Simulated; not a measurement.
# The (113) surface of silicon, 1 pair of surface atoms bonded, Ge on one of 4 surface atoms, no caps (bottom of the slab: built like the top, H on every dangling bond, free)

Method: PBE (plane waves to 420 eV, PAW).

Model: 40-atom slab, 15.3 Å thick at the start with caps and adatoms, 4x5x1 mesh, Fermi-Dirac 0.025 eV, dipole correction, 4 atoms held, the rest relaxed; no symmetry held; no spin, no spin-orbit, no U. In PBE it is, or lies within 0.01 eV a 1x1 cell of, the lowest of the 3 structures of its composition computed so far; subsurface sites and larger cells were not tried.

- gap of the slab on its k-mesh = 0.55 eV
- highest filled level below the top vacuum level = 4.89 eV
- energy released by relaxation = 2.03 eV
- cost = about 25 core-minutes (a rough figure)
